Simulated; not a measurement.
N on the O site + N on the O site (second shell) + O vacancy in monoclinic HfO2. Calculation: PBE, PAW (plane waves to 420 eV).

Input:

Input:
```yaml
crystal:
  lattice:
    - [10.32304856, 0.0, 0.003432]
    - [0.0, 10.42401756, 0.0]
    - [-1.80010936, 0.0, 10.55247386]
  atoms:
    - { symbol: Hf, position: [0.1379354501, 0.0222788221, 0.104381777] }
    - { symbol: Hf, position: [0.1361683005, 0.2336551625, 0.3518651085] }
    - { symbol: Hf, position: [0.36280419, 0.2719984042, 0.1459281141] }
    - { symbol: Hf, position: [0.3595082352, 0.4837134242, 0.3955673495] }
    - { symbol: O, position: [0.0345733315, 0.0814707998, 0.4207607926] }
    - { symbol: O, position: [0.0341771945, 0.1643659081, 0.1737655522] }
    - { symbol: N, position: [0.2256536493, 0.3694580969, 0.483319404] }
    - { symbol: O, position: [0.228191631, 0.3742700422, 0.2403161286] }
    - { symbol: O, position: [0.2758895226, 0.1214855563, 0.2561649023] }
    - { symbol: O, position: [0.2749404944, 0.1281321364, 0.0121512217] }
    - { symbol: O, position: [0.4673555096, 0.3352758673, 0.3203722282] }
    - { symbol: O, position: [0.4662486451, 0.4144125951, 0.0749053351] }
    - { symbol: Hf, position: [0.1333278387, 0.0181952924, 0.6017793073] }
    - { symbol: Hf, position: [0.1379828219, 0.2277060617, 0.8541974137] }
    - { symbol: Hf, position: [0.3621590924, 0.2758885699, 0.6493672103] }
    - { symbol: Hf, position: [0.3615817774, 0.4792169074, 0.8955551467] }
    - { symbol: O, position: [0.0333268925, 0.085248272, 0.9248899309] }
    - { symbol: O, position: [0.0325686797, 0.1699519649, 0.6738229482] }
    - { symbol: O, position: [0.2243897396, 0.371981748, 0.9877076398] }
    - { symbol: O, position: [0.2264967323, 0.3749416805, 0.7425695698] }
    - { symbol: O, position: [0.2756697817, 0.1225588833, 0.767198296] }
    - { symbol: N, position: [0.2731585552, 0.1331109196, 0.514061791] }
    - { symbol: O, position: [0.4692693007, 0.3378498538, 0.8217415721] }
    - { symbol: Hf, position: [0.1382574376, 0.5221879401, 0.1040629208] }
    - { symbol: Hf, position: [0.1382780914, 0.7279337348, 0.3546828066] }
    - { symbol: Hf, position: [0.3629506554, 0.7713546764, 0.146247796] }
    - { symbol: Hf, position: [0.3583790035, 0.9777488714, 0.3909514401] }
    - { symbol: O, position: [0.0340212585, 0.5858784354, 0.4250237736] }
    - { symbol: O, position: [0.0330708157, 0.6636636465, 0.1738094922] }
    - { symbol: O, position: [0.2249119083, 0.8713440484, 0.4875950239] }
    - { symbol: O, position: [0.2238555364, 0.879063461, 0.2382611626] }
    - { symbol: O, position: [0.2747080715, 0.6208970127, 0.2613722227] }
    - { symbol: O, position: [0.2748331673, 0.6283236149, 0.0109925415] }
    - { symbol: O, position: [0.4672841846, 0.8354899154, 0.3257182098] }
    - { symbol: O, position: [0.4656271449, 0.9145633942, 0.075462727] }
    - { symbol: Hf, position: [0.143006685, 0.5219437927, 0.6077269907] }
    - { symbol: Hf, position: [0.1374640584, 0.7279962412, 0.8546313504] }
    - { symbol: Hf, position: [0.3623406789, 0.7710966076, 0.6465887337] }
    - { symbol: Hf, position: [0.3618259626, 0.9791663476, 0.8962847408] }
    - { symbol: O, position: [0.0329792927, 0.5853319322, 0.9246806039] }
    - { symbol: O, position: [0.0327115793, 0.664204128, 0.6743685945] }
    - { symbol: O, position: [0.2250064365, 0.8721038744, 0.9886903061] }
    - { symbol: O, position: [0.2238491869, 0.8787807373, 0.7386160273] }
    - { symbol: O, position: [0.2759047132, 0.6210950599, 0.7623757738] }
    - { symbol: O, position: [0.2745801672, 0.6291056011, 0.5060092978] }
    - { symbol: O, position: [0.4659629615, 0.8357977479, 0.8249701059] }
    - { symbol: O, position: [0.4662733536, 0.9146559188, 0.5749786485] }
    - { symbol: Hf, position: [0.6375420689, 0.020753278, 0.1045461668] }
    - { symbol: Hf, position: [0.6381273348, 0.2280386522, 0.3536116166] }
    - { symbol: Hf, position: [0.8614950011, 0.2712200365, 0.1451619448] }
    - { symbol: Hf, position: [0.8623117515, 0.478006012, 0.3964577157] }
    - { symbol: O, position: [0.5301338134, 0.0811609578, 0.4247859449] }
    - { symbol: O, position: [0.5334118662, 0.1634696169, 0.1744779473] }
    - { symbol: O, position: [0.724444985, 0.3714177429, 0.4891318411] }
    - { symbol: O, position: [0.7237512181, 0.3786114868, 0.2384279178] }
    - { symbol: O, position: [0.7760471693, 0.1214895467, 0.2612090908] }
    - { symbol: O, position: [0.7762311089, 0.1283730099, 0.0119881842] }
    - { symbol: O, position: [0.9708650829, 0.3369843113, 0.3229600032] }
    - { symbol: O, position: [0.9657360961, 0.4145806211, 0.0760372122] }
    - { symbol: Hf, position: [0.6374167489, 0.0207048236, 0.6040046054] }
    - { symbol: Hf, position: [0.6378723924, 0.2277236387, 0.8539914605] }
    - { symbol: Hf, position: [0.8625317534, 0.2721874143, 0.6457018] }
    - { symbol: Hf, position: [0.8623397236, 0.4793139263, 0.8954793977] }
    - { symbol: O, position: [0.5328828711, 0.0857194919, 0.924695047] }
    - { symbol: O, position: [0.532020232, 0.1667952319, 0.6788335933] }
    - { symbol: O, position: [0.7242620291, 0.3707207603, 0.9878663152] }
    - { symbol: O, position: [0.7247616199, 0.3780745484, 0.7390043494] }
    - { symbol: O, position: [0.7757195729, 0.1209197058, 0.762351813] }
    - { symbol: O, position: [0.7757990747, 0.1287498375, 0.5109991438] }
    - { symbol: O, position: [0.9670406857, 0.335102959, 0.8256616804] }
    - { symbol: O, position: [0.9661585058, 0.4198515503, 0.5743070363] }
    - { symbol: Hf, position: [0.6379393061, 0.5206300816, 0.1039138286] }
    - { symbol: Hf, position: [0.6385450153, 0.729116758, 0.3543380888] }
    - { symbol: Hf, position: [0.861805457, 0.7716116502, 0.1449929237] }
    - { symbol: Hf, position: [0.8616166612, 0.9786524428, 0.3964031463] }
    - { symbol: O, position: [0.5331578859, 0.5815528944, 0.4280411333] }
    - { symbol: O, position: [0.533500322, 0.6651413205, 0.1743257316] }
    - { symbol: O, position: [0.7249726562, 0.8713920097, 0.4876272951] }
    - { symbol: O, position: [0.7244164078, 0.8793337613, 0.2387077915] }
    - { symbol: O, position: [0.7756394083, 0.6210310487, 0.2624348203] }
    - { symbol: O, position: [0.7745683615, 0.6283103692, 0.0115804554] }
    - { symbol: O, position: [0.9669349231, 0.8357753923, 0.3251259077] }
    - { symbol: O, position: [0.9667983753, 0.91374711, 0.0763723223] }
    - { symbol: Hf, position: [0.640129813, 0.5191894369, 0.5998669806] }
    - { symbol: Hf, position: [0.6378405668, 0.7292993604, 0.8546235769] }
    - { symbol: Hf, position: [0.8619887644, 0.7705880079, 0.6457264468] }
    - { symbol: Hf, position: [0.8612668204, 0.9784180996, 0.8957750914] }
    - { symbol: O, position: [0.5330084462, 0.5859210579, 0.9247981066] }
    - { symbol: O, position: [0.5330188617, 0.6635981023, 0.67409553] }
    - { symbol: O, position: [0.7254634408, 0.8715060696, 0.988618491] }
    - { symbol: O, position: [0.7243942575, 0.8781674156, 0.7375955785] }
    - { symbol: O, position: [0.7746532469, 0.6214001657, 0.7610993252] }
    - { symbol: O, position: [0.7757869524, 0.6284023398, 0.5124641731] }
    - { symbol: O, position: [0.967068302, 0.8359481069, 0.8264029541] }
    - { symbol: O, position: [0.9669544236, 0.9136898036, 0.5754528545] }
  host:
    repeats: [2, 2, 2]
    atoms:
      - { symbol: Hf, position: [0.2757368, 0.0428758, 0.2083827] }
      - { symbol: Hf, position: [0.2757368, 0.4571242, 0.7083827] }
      - { symbol: Hf, position: [0.7242632, 0.5428758, 0.2916173] }
      - { symbol: Hf, position: [0.7242632, 0.9571242, 0.7916173] }
      - { symbol: O, position: [0.0671031, 0.1714332, 0.8485061] }
      - { symbol: O, position: [0.0671031, 0.3285668, 0.3485061] }
      - { symbol: O, position: [0.4492, 0.742799, 0.9766588] }
      - { symbol: O, position: [0.4492, 0.757201, 0.4766588] }
      - { symbol: O, position: [0.5508, 0.242799, 0.5233412] }
      - { symbol: O, position: [0.5508, 0.257201, 0.0233412] }
      - { symbol: O, position: [0.9328969, 0.6714332, 0.6514939] }
      - { symbol: O, position: [0.9328969, 0.8285668, 0.1514939] }
basis:
  ecutwfc: 420
  ecutrho_ratio: 4
  xc_grid: 2
kpoints:
  mp_grid: { grid: [2, 2, 2], shift: [0.5, 0.5, 0.5] }
hamiltonian:
  xc: pbe
  dispersion: none
  pseudopotentials: { kind: paw }
scf:
  n_extra_bands: 48
  occupations: { method: fermi_dirac, width: 0.01 }
relax:
  f_tol: 0.02
  max_steps: 90
checkpoint:
  write: qp0m0.run
  write_every: 1000
output:
  forces: true
```

Log, shortened and rounded:

```
Relaxation: its limit of steps is 90 (relax.max_steps)
WARN dft: RAYON_NUM_THREADS=12 ignored (pool sized by the plan → 12); use --threads N
Pseudopotentials: kind: paw
Pseudopotential: Hf, paw, valence charge 26
Pseudopotential: O, paw, valence charge 6
Pseudopotential: N, paw, valence charge 5
Functional definition: PBE
Crystal: 95 atoms, lattice volume = 1135.591 Å³
Basis set: ecut = 420 eV, 22165 PW (Γ), exchange–correlation on 144×144×144 points (8 copies of the dense FFT grid, shifted against one another)
Bands: 652, of which v1, the nominal top of the filled ones, is band 604 counted from 1 (603 counted from 0)
Symmetry: 1 space group operations
Space group: P1 (ITA 1), of the structure as read, at distance tolerance 1.0e-4 Å
k-points: 4 of 8 (time reversal used)
Initial density: superposition of atomic densities (neutral atoms: chi_scale 0, normalization atom), corrected by the library's trained network
Initial wavefunctions: pseudopotential atomic-orbital guess
Eigensolver: davidson
Functional: x = pbe(κ = 0.804, μ = 0.219515), c = pbe(β = 0.066725)
SCF iter   1: F=—  HF=-538632.119299 eV  |F-HF|=—  |Δ(HF+E_count)|=         —  Δρ=6.89e-3  dr2=2.35e0  ethr=1.77e-3  ⟨swp⟩=5.0  Hψ=8280  notcnv=0  defer=115
all-band conjugate gradients solve this SCF's bands
preconditioner: auto → Resta (q_TF=auto, 2.757 Å⁻¹)
SCF iter   2: F=—  HF=-538631.778907 eV  |F-HF|=—  |Δ(HF+E_count)|=   3.40e-1  Δρ=5.01e-3  dr2=6.18e-1  ethr=1.95e-4  ⟨swp⟩=3.0  Hψ=3279  notcnv=0  defer=173
SCF iter   3: F=—  HF=-538631.713341 eV  |F-HF|=—  |Δ(HF+E_count)|=   6.56e-2  Δρ=5.00e-3  dr2=6.85e-1  ethr=5.11e-5  ⟨swp⟩=3.5  Hψ=4767  notcnv=0  defer=173
SCF iter   4: F=—  HF=-538631.647039 eV  |F-HF|=—  |Δ(HF+E_count)|=   6.63e-2  Δρ=3.35e-3  dr2=3.06e-1  ethr=5.11e-5  ⟨swp⟩=3.0  Hψ=4903  notcnv=0  defer=167
SCF iter   5: F=—  HF=-538631.638015 eV  |F-HF|=—  |Δ(HF+E_count)|=   9.02e-3  Δρ=1.50e-3  dr2=5.30e-2  ethr=2.53e-5  ⟨swp⟩=2.0  Hψ=2490  notcnv=0  defer=167
SCF iter   6: F=—  HF=-538631.636469 eV  |F-HF|=—  |Δ(HF+E_count)|=   1.55e-3  Δρ=1.35e-3  dr2=4.64e-2  ethr=4.38e-6  ⟨swp⟩=2.2  Hψ=3698  notcnv=0  defer=167
SCF iter   7: F=—  HF=-538631.634515 eV  |F-HF|=—  |Δ(HF+E_count)|=   1.95e-3  Δρ=6.99e-4  dr2=1.25e-2  ethr=3.84e-6  ⟨swp⟩=2.0  Hψ=2464  notcnv=0  defer=167
SCF iter   8: F=—  HF=-538631.633939 eV  |F-HF|=—  |Δ(HF+E_count)|=   5.76e-4  Δρ=1.24e-4  dr2=3.44e-4  ethr=1.04e-6  ⟨swp⟩=2.0  Hψ=4739  notcnv=0  defer=167
[...]
  atom  22  N     -0.00375168     0.00711112    -0.00488954
  atom  23  O      0.00186927     0.00050020     0.00023942
  atom  24  Hf     0.00095014    -0.00026171     0.00202831
  atom  25  Hf     0.00110603     0.00148061    -0.00144749
  atom  26  Hf    -0.00072494    -0.00081630     0.00263974
  atom  27  Hf    -0.00043369     0.00577809     0.00135490
  atom  28  O     -0.00129263    -0.00065213    -0.00007058
  atom  29  O     -0.00201641     0.00002808    -0.00079113
  atom  30  O     -0.00125530     0.00072646    -0.00049535
  atom  31  O     -0.00197903    -0.00070729    -0.00182115
  atom  32  O     -0.00070134    -0.00064707     0.00116745
  atom  33  O      0.00025881     0.00034194    -0.00147635
  atom  34  O      0.00029197     0.00060885    -0.00062896
  atom  35  O      0.00074796     0.00079036    -0.00018142
  atom  36  Hf     0.00172203    -0.00082977    -0.00030513
  atom  37  Hf     0.00159333    -0.00155847    -0.00134446
  atom  38  Hf    -0.00043203    -0.00086180    -0.00048964
  atom  39  Hf     0.00277585    -0.00119575    -0.00018870
  atom  40  O     -0.00051308     0.00075150    -0.00163043
  atom  41  O     -0.00386867     0.00133856     0.00307722
  atom  42  O      0.00111504     0.00024200    -0.00112222
  atom  43  O     -0.00057379     0.00108652    -0.00034839
  atom  44  O     -0.00091790     0.00081708    -0.00008133
  atom  45  O      0.00099203    -0.00338849     0.00117146
  atom  46  O      0.00215316     0.00093604     0.00058385
  atom  47  O     -0.00170310    -0.00085232     0.00101919
  atom  48  Hf     0.00087060     0.00088219     0.00215987
  atom  49  Hf    -0.00159219    -0.00013827     0.00102730
  atom  50  Hf     0.00180697     0.00330757     0.00078632
  atom  51  Hf    -0.00125310     0.00218572     0.00094604
  atom  52  O      0.00060925     0.00016054     0.00132127
  atom  53  O     -0.00053775    -0.00055966    -0.00180186
  atom  54  O      0.00040241    -0.00090679    -0.00120994
  atom  55  O      0.00218416    -0.00110921     0.00126391
  atom  56  O     -0.00032827     0.00013563     0.00000817
  atom  57  O      0.00031550    -0.00145869    -0.00160027
  atom  58  O      0.00330179    -0.00528605     0.00165398
  atom  59  O     -0.00014226    -0.00120709    -0.00156134
  atom  60  Hf     0.00026305    -0.00209664    -0.00070313
  atom  61  Hf    -0.00097857     0.00110396     0.00223779
  atom  62  Hf    -0.00375075     0.00244347     0.00048371
  atom  63  Hf    -0.00122664     0.00036144     0.00204117
  atom  64  O     -0.00161263    -0.00096391    -0.00036847
  atom  65  O      0.00095124     0.00235332    -0.00099137
  atom  66  O      0.00100886    -0.00009999    -0.00142443
  atom  67  O      0.00003571    -0.00155144     0.00081214
  atom  68  O      0.00059593     0.00079824    -0.00118733
  atom  69  O      0.00095058     0.00132849    -0.00106709
  atom  70  O      0.00269685    -0.00159316    -0.00150774
  atom  71  O      0.00017245    -0.00127397     0.00088306
  atom  72  Hf    -0.00181792    -0.00010781     0.00068914
  atom  73  Hf    -0.00194503    -0.00176884    -0.00273374
  atom  74  Hf    -0.00054722    -0.00194418     0.00167354
  atom  75  Hf    -0.00154809    -0.00310583    -0.00258843
  atom  76  O     -0.00218126     0.00140645     0.00029446
  atom  77  O     -0.00024537     0.00024470    -0.00134764
  atom  78  O      0.00068426     0.00176487     0.00054294
  atom  79  O     -0.00067293     0.00111144    -0.00027660
  atom  80  O      0.00094149    -0.00149479    -0.00045285
  atom  81  O     -0.00069711     0.00068836     0.00002320
  atom  82  O      0.00007132    -0.00009230     0.00049176
  atom  83  O      0.00366592     0.00269011    -0.00094352
  atom  84  Hf    -0.00098691    -0.00118767    -0.00113103
  atom  85  Hf    -0.00179032    -0.00139023    -0.00251401
  atom  86  Hf     0.00287759    -0.00122665    -0.00096332
  atom  87  Hf    -0.00254266    -0.00182326     0.00263781
  atom  88  O     -0.00025386    -0.00047155    -0.00043660
  atom  89  O     -0.00075812     0.00055334     0.00232022
  atom  90  O      0.00030427     0.00009983     0.00057525
  atom  91  O     -0.00029152     0.00144821     0.00062273
  atom  92  O      0.00048523     0.00132435     0.00048898
  atom  93  O      0.00000459     0.00023210     0.00056107
  atom  94  O     -0.00037469     0.00018568     0.00007971
  atom  95  O      0.00308260     0.00348356     0.00098640
  max |Σ_I F_I| component: 1.50e-4 eV/Å
--- Band table ---
  band table: none
--- Relaxed structure (7 steps of the walk, 6 accepted, 0 SCFs on fresh bases) ---
  F+E_penalty+E_count = -538635.25200134 eV   max|allowed force component| = 1.262e-2 eV/Å
  atoms:
    - { symbol: Hf, position: [0.135807, 0.021851, 0.104857] }
    - { symbol: Hf, position: [0.148440, 0.228222, 0.362494] }
    - { symbol: Hf, position: [0.360696, 0.270108, 0.145463] }
    - { symbol: Hf, position: [0.354220, 0.485222, 0.382549] }
    - { symbol: O, position: [0.027104, 0.089141, 0.423225] }
    - { symbol: O, position: [0.035538, 0.163896, 0.176871] }
    - { symbol: N, position: [0.258425, 0.378111, 0.500583] }
    - { symbol: O, position: [0.224290, 0.380746, 0.235708] }
    - { symbol: O, position: [0.277393, 0.123177, 0.259450] }
    - { symbol: O, position: [0.273950, 0.128328, 0.011734] }
    - { symbol: O, position: [0.467799, 0.338320, 0.328464] }
    - { symbol: O, position: [0.468128, 0.409000, 0.071478] }
    - { symbol: Hf, position: [0.137655, 0.020646, 0.601062] }
    - { symbol: Hf, position: [0.134451, 0.229103, 0.856968] }
    - { symbol: Hf, position: [0.347746, 0.253888, 0.647495] }
    - { symbol: Hf, position: [0.361736, 0.477563, 0.894662] }
    - { symbol: O, position: [0.030442, 0.085856, 0.926158] }
    - { symbol: O, position: [0.032379, 0.163526, 0.676190] }
    - { symbol: O, position: [0.224501, 0.371442, 0.989914] }
    - { symbol: O, position: [0.218468, 0.375159, 0.744846] }
    - { symbol: O, position: [0.271984, 0.120049, 0.765464] }
    - { symbol: N, position: [0.272252, 0.120491, 0.510729] }
    - { symbol: O, position: [0.470002, 0.349232, 0.809350] }
    - { symbol: Hf, position: [0.135284, 0.523113, 0.101031] }
    - { symbol: Hf, position: [0.135220, 0.730692, 0.353740] }
    - { symbol: Hf, position: [0.361169, 0.772636, 0.145887] }
    - { symbol: Hf, position: [0.357692, 0.982790, 0.398976] }
    - { symbol: O, position: [0.036809, 0.583762, 0.423366] }
    - { symbol: O, position: [0.029532, 0.664218, 0.172778] }
    - { symbol: O, position: [0.221316, 0.867348, 0.489609] }
    - { symbol: O, position: [0.223175, 0.880219, 0.238665] }
    - { symbol: O, position: [0.269184, 0.624471, 0.255389] }
    - { symbol: O, position: [0.274887, 0.628898, 0.009097] }
    - { symbol: O, position: [0.463068, 0.829755, 0.327354] }
    - { symbol: O, position: [0.467420, 0.913216, 0.074666] }
    - { symbol: Hf, position: [0.146764, 0.515651, 0.601731] }
    - { symbol: Hf, position: [0.138646, 0.727721, 0.851265] }
    - { symbol: Hf, position: [0.362262, 0.770233, 0.643902] }
    - { symbol: Hf, position: [0.361548, 0.976127, 0.896418] }
    - { symbol: O, position: [0.032500, 0.585709, 0.922652] }
    - { symbol: O, position: [0.037080, 0.665953, 0.672699] }
    - { symbol: O, position: [0.224429, 0.871252, 0.988268] }
    - { symbol: O, position: [0.227473, 0.877079, 0.738676] }
    - { symbol: O, position: [0.277913, 0.618500, 0.758373] }
    - { symbol: O, position: [0.279411, 0.633018, 0.506384] }
    - { symbol: O, position: [0.468216, 0.835819, 0.824633] }
    - { symbol: O, position: [0.468602, 0.911733, 0.576868] }
    - { symbol: Hf, position: [0.637676, 0.022925, 0.103463] }
    - { symbol: Hf, position: [0.636347, 0.229023, 0.353706] }
    - { symbol: Hf, position: [0.865425, 0.268976, 0.147899] }
    - { symbol: Hf, position: [0.866625, 0.476313, 0.394266] }
    - { symbol: O, position: [0.534894, 0.081969, 0.420742] }
    - { symbol: O, position: [0.532769, 0.164608, 0.174062] }
    - { symbol: O, position: [0.724096, 0.374236, 0.489773] }
    - { symbol: O, position: [0.726970, 0.376971, 0.238612] }
    - { symbol: O, position: [0.773680, 0.120871, 0.259929] }
    - { symbol: O, position: [0.774517, 0.128552, 0.011325] }
    - { symbol: O, position: [0.970399, 0.335845, 0.327548] }
    - { symbol: O, position: [0.965495, 0.414062, 0.075390] }
    - { symbol: Hf, position: [0.637104, 0.021592, 0.602056] }
    - { symbol: Hf, position: [0.635388, 0.232415, 0.850364] }
    - { symbol: Hf, position: [0.864051, 0.270433, 0.645205] }
    - { symbol: Hf, position: [0.861800, 0.478255, 0.897458] }
    - { symbol: O, position: [0.530272, 0.090591, 0.920909] }
    - { symbol: O, position: [0.534887, 0.176558, 0.663040] }
    - { symbol: O, position: [0.723340, 0.371190, 0.986849] }
    - { symbol: O, position: [0.724539, 0.382983, 0.736254] }
    - { symbol: O, position: [0.771575, 0.123215, 0.761145] }
    - { symbol: O, position: [0.774317, 0.130198, 0.510947] }
    - { symbol: O, position: [0.962327, 0.333823, 0.827424] }
    - { symbol: O, position: [0.968858, 0.413871, 0.575752] }
    - { symbol: Hf, position: [0.637408, 0.519739, 0.104881] }
    - { symbol: Hf, position: [0.633874, 0.728177, 0.355191] }
    - { symbol: Hf, position: [0.859678, 0.771461, 0.146163] }
    - { symbol: Hf, position: [0.860231, 0.979874, 0.394771] }
    - { symbol: O, position: [0.534624, 0.576046, 0.438100] }
    - { symbol: O, position: [0.528833, 0.657253, 0.179761] }
    - { symbol: O, position: [0.722132, 0.871567, 0.488360] }
    - { symbol: O, position: [0.719878, 0.877227, 0.238304] }
    - { symbol: O, position: [0.773061, 0.620519, 0.263235] }
    - { symbol: O, position: [0.773888, 0.628016, 0.011974] }
    - { symbol: O, position: [0.963495, 0.835641, 0.325209] }
    - { symbol: O, position: [0.963724, 0.914249, 0.076118] }
    - { symbol: Hf, position: [0.659131, 0.530899, 0.607663] }
    - { symbol: Hf, position: [0.636735, 0.727930, 0.855059] }
    - { symbol: Hf, position: [0.868469, 0.776001, 0.647533] }
    - { symbol: Hf, position: [0.859769, 0.979387, 0.896291] }
    - { symbol: O, position: [0.531748, 0.589252, 0.928731] }
    - { symbol: O, position: [0.532851, 0.652427, 0.677231] }
    - { symbol: O, position: [0.722440, 0.871404, 0.988290] }
    - { symbol: O, position: [0.725487, 0.879500, 0.738690] }
    - { symbol: O, position: [0.780065, 0.624919, 0.762809] }
    - { symbol: O, position: [0.780684, 0.631995, 0.513605] }
    - { symbol: O, position: [0.969075, 0.838303, 0.826118] }
    - { symbol: O, position: [0.964196, 0.915033, 0.572216] }
```
